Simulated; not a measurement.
The starting structures come from a database of crystals and need not be the phases stable at ambient conditions.

By PBEsol, the system below comes out a metal.

Input:

```
CELL_PARAMETERS angstrom
      2.98807     0.00000     0.00000
      0.00000     2.98807     0.00000
      0.00000     0.00000     2.98807
ATOMIC_POSITIONS crystal
  Ti 0.50000 0.50000 0.50000
  Ni 0.00000 0.00000 0.00000
```

Space group of this cell: Pm-3m, CsCl type. The cell is taken as given; by PBEsol its mean pressure is -3.0 GPa.

All values below come from PBEsol (plane waves, PAW).

The current runs along the normal of the first two printed vectors; no spin-orbit coupling. Scaled by the factor s: all lengths (ions clamped). The meshes follow the cell: 20×20×20 and 32×32 across at s = 0.98, 20×20×20 and 32×32 across at s = 1.00, 20×20×20 and 30×30 across at s = 1.02.

```tsv
s	mean pressure (GPa)	ballistic conductance per area (both spins) (× 10¹⁵ S/m²)
0.98	8.3	?
1.00	-3.0	1.32
1.02	-11.5	1.24
```

Take the slope of the ballistic conductance per area (both spins) against ln s from the two given rows, extrapolate to s = 0.98, and say what the run there gives.

Slope = (1.24 − 1.32) / ln 1.02 = -4.04 × 10¹⁵ S/m². The line gives 1.32 + (-4.04) × ln 0.98 = 1.40 × 10¹⁵ S/m². The run gives 1.41 × 10¹⁵ S/m², which agrees with the line to within the rounding of the values.
